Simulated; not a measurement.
Relaxation of the outer planes of the (101) surface of C49 TiSi2 in its 1x1 cell (cut with top plane 4 Si + 2 Ti, bottom plane 4 Si + 2 Ti), outermost plane spacing 1.26 Å in the ideal cut.

Method: PBE (plane waves to 420 eV, PAW).

Set-up: 54 atoms, Si36Ti18, 10.1 Å thick at the start (thin: gaps and levels are the slab's own); mesh 8x3x1; 0.1 eV smearing; dipole correction on; all atoms relaxed; symmetry of the start imposed; no spin, no spin-orbit, no U.

```csv
plane,atoms,bulk spacing to the next (Å),relaxed spacing (Å),change (%),rumpling (Å)
1,2 Ti + 4 Si,1.260,1.066,-15.4,0.24 (Si outermost)
2,4 Si + 2 Ti,1.260,1.412,12.1,0.32 (Si outermost)
```
